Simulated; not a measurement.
A computed series for Li: point defects

Base system: a 12-atom supercell of Li in the bcc (W type) structure (space group Im-3m, No. 229; a = 3.435 Å) at its relaxed geometry.

One neutral defect a cell, atoms relaxed at fixed cell.

Method: DFT with PBE, PAW potentials and a 420 eV plane-wave cutoff, no spin-orbit coupling.

| change | largest displacement of a host atom from its site in the perfect cell | pressure |
|---|---|---|
| perfect supercell | – | 0.0 GPa |
| Li interstitial (started 1.74 Å from the nearest host atom) | 1.02 Å | 1.4 GPa |
| Rb on a Li site, symmetric start | 0.28 Å | 2.7 GPa |
| Li interstitial (started 1.81 Å from the nearest host atom), symmetric start | 1.13 Å | 1.4 GPa |
| Na on a Li site | 0.11 Å | 0.9 GPa |
| H interstitial (started 1.81 Å from the nearest host atom) | 0.36 Å | -0.4 GPa |

In so small a cell the defect repeats every few ångströms: this is an ordered compound, not a dilute defect. Defects with a symmetric start kept the site's symmetry and may sit on a saddle; the others started slightly shaken. All final runs are without spin polarisation.
